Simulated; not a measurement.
The parent structure is KF in the rock salt structure (space group Fm-3m, No. 225).

```
KF
1.0
    0.00000     2.65339     2.65339
    2.65339     0.00000     2.65339
    2.65339     2.65339     0.00000
K F
1 1
Direct
  0.00000   0.00000   0.00000
  0.50000   0.50000   0.50000
```

Cartesian axes are those of the cell as printed.

Method: Kohn–Sham DFT with the PBEsol functional, run with PAW and 420 eV plane waves, without spin-orbit coupling.

Base values:

```
Property                            Result
---------------------  -------------------
Valence-band top at Γ  0.00, 0.00, 0.00 eV
Electron mass               0.54 mₑ (at Γ)
```

The change: the cell is stretched by 2.00 % along z with no lateral relaxation, atoms relaxed at fixed cell.

Question: What does the calculation give for the valence-band top at Γ, energy relative to the base and electron mass after the change?

Answer: The valence-band top at Γ (three highest levels, from the VBM) becomes 0.00, 0.00, -0.03 eV (base: 0.00, 0.00, 0.00 eV); the energy increases by 1.5 meV/atom; the electron mass remains 0.54 mₑ (at Γ).

The levels and masses belong to the bands next to the band gap. The cells carry an imposed strain or load. Effective masses come from finite differences of ±0.01 Å⁻¹. No phonon test of stability was made.
